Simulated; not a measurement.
**rock-salt WN (1 1 0) on monoclinic HfO2 (0 1 0) (film strained to the substrate, started from cuts of the bulks and a machine-learned relaxation; slabs Hf20O44 and N24W24, which can lie off the formulas)**

A periodic stack without vacuum, rock-salt WN (1 1 0) on monoclinic HfO2 (0 1 0) (film strained to the substrate, started from cuts of the bulks and a machine-learned relaxation; slabs Hf20O44 and N24W24, which can lie off the formulas): substrate slab Hf20O44, film N24W24, surface cells [[0, -1], [2, -1]] and [[1, 1], [0, 4]], film strained by +0.3 and +1.3 %, outermost planes O/O and NW/NW as cut, which need not be the usual terminations and can put a slab off its formula.

The start was prepared with a machine-learned potential, and the result is one local minimum, with the in-plane cell held and forces under 0.04 eV/Å; the film has lost its rock-salt order and ended strongly disordered, so the contacts below are not those of a crystalline rock-salt film.

All values below come from PBE (plane waves to 420 eV, PAW). Scalar-relativistic, without spin–orbit coupling; the runs are not spin-polarised. Its k-point mesh 6×3×1, Fermi–Dirac width 0.05 eV.

| Property | Result |
|---|---|
| interface area | 54.5 Å² |
| period | 24.53 Å |
| heights between the nearest atoms of the two slabs at the two interfaces | 1.10 and 1.17 Å |
| Hf–W contacts across the interfaces within 1.22 times the sum of covalent radii | 17, mean 3.66 Å |
| O–W contacts across the interfaces within 1.22 times the sum of covalent radii | 10, mean 2.00 Å |
| Hf–N contacts across the interfaces within 1.22 times the sum of covalent radii | 2, mean 2.49 Å |

```xyz
112
Lattice="5.3520 0.0000 0.0690 7.0843 10.1766 0.0982 -1.8388 0.4411 24.5104" Properties=species:S:1:pos:R:3 pbc="T T T"
Hf     4.8966     3.2991     2.4267
Hf    10.9508     8.5583     2.7919
Hf     2.2530     1.2383     2.1190
Hf     8.3418     6.4793     2.0322
Hf     4.8245     1.2958     5.2032
Hf     5.6099     6.2729     5.1584
Hf     7.4601     3.6341     4.6384
Hf     8.2222     8.6234     4.8051
O      5.6111     4.5471     4.0147
O     11.8722     9.7337     4.1830
O      1.1396     0.1821     5.8437
O      7.3934     5.3118     5.8111
O      3.6762    -0.0944     1.2020
O      4.8732     5.1277     1.3682
O      8.2370     4.6221     3.0095
O      9.1784     9.6860     3.3320
O      6.0161     1.9954     1.3022
O      6.8835     7.8971     1.1878
O      6.2965     2.1307     3.7499
O      7.0325     7.2163     3.6459
O      3.5843     2.1291     3.5566
O      9.6472     7.1604     3.7649
O      3.3451     2.6876     0.9197
O      9.7169     7.7413     1.2499
Hf     4.6794     3.5311     7.7652
Hf    10.8770     8.6323     7.8467
Hf     2.0722     1.3018     7.2834
Hf     8.2747     6.3706     7.3772
Hf     4.6582     1.2119    10.3648
Hf     5.5896     6.3809    10.4232
Hf     1.9283     3.6239     9.8541
Hf     8.2069     8.6502     9.9877
O      5.5584     4.6440     9.2613
O      6.4304     9.6619     9.3190
O      1.0734     0.2193    11.0203
O      7.2983     5.3040    11.1026
O      3.8293     0.2210     6.6676
O      4.6787     5.2870     6.6562
O      2.8910     4.6077     8.3649
O      9.1346     9.7128     8.5210
O      6.0136     2.6918     6.3288
O      6.8223     7.7282     6.3221
O      6.0882     2.1493     8.8136
O      6.9797     7.2413     8.8725
O      3.4182     2.1585     8.8615
O      9.6434     7.2318     8.9483
O      3.3341     2.6717     6.1142
O      9.5164     7.7585     6.2761
Hf     4.5260     3.5516    12.8394
Hf     5.4022     8.5648    13.0651
Hf     1.9443     1.4479    12.4449
Hf     8.2485     6.4528    12.7511
O      3.7211     0.2807    11.9625
O      4.5986     5.3056    11.8758
O      2.9562     4.6976    13.8057
O      8.9553     9.9766    13.8198
O      5.8355     2.6469    11.3865
O      6.7666     7.7443    11.6410
O      0.9071     2.9416    13.7236
O      7.0280     7.5765    14.1968
O      3.3473     2.2102    13.9981
O      4.3384     7.1718    13.8379
O      3.2129     2.7341    11.3638
O      9.4927     7.8349    11.4595
N      2.6195     1.4989    16.6175
N      3.6633     4.1218    16.3609
N      6.4130     7.3044    17.9828
N      7.9203     9.2983    17.5229
N      0.1830     1.2356    15.6639
N      0.9137     4.7153    15.9008
N      3.4161     6.9063    16.6131
N      5.2898     9.0401    15.6302
N      8.0937    10.2849    20.5420
N      2.8663     2.2807    19.3512
N      5.3635     4.5040    20.6785
N      6.7555     7.6697    21.1553
N      5.6962     9.7989    19.1369
N      0.2146     1.7118    18.2885
N      2.1152     5.4285    19.4385
N      4.0553     7.7112    19.8111
N      6.4118     6.6772    24.1895
N      7.4946    10.0282    23.6200
N      2.7445     2.1773    23.1378
N      4.7950     4.3963    23.9548
N      3.6324     7.1312    23.0208
N      5.0491     9.0924    22.8337
N      0.1180     2.2437    22.0784
N      2.0208     4.9301    22.2668
W      2.2840     3.3200    15.2366
W      4.8566     5.6505    17.0661
W      6.9832     8.1013    16.0722
W      1.8362    -0.0803    15.6132
W     -1.0179     0.3479    16.9610
W      0.0233     2.9701    16.7326
W      2.1717     5.4398    17.3618
W      4.5237     8.3970    17.6900
W      1.9907     0.6643    18.4846
W      3.7445     4.1884    19.3371
W      5.5237     6.2822    19.6284
W      7.6133     8.6322    19.4815
W      4.6477     9.5531    20.8983
W     -0.7070     1.4916    20.2002
W      1.0875     3.5338    19.1773
W      3.1074     6.2574    21.1129
W      6.9343     8.1663    23.0636
W      2.0198     1.8344    21.1754
W      3.9538     3.6676    22.0695
W      5.4574     5.8428    22.5139
W      3.1285     5.4752    23.9878
W      3.6929     9.0719    24.2947
W     -1.2058     0.7975    22.8516
W      1.2420     3.4902    23.5605
```
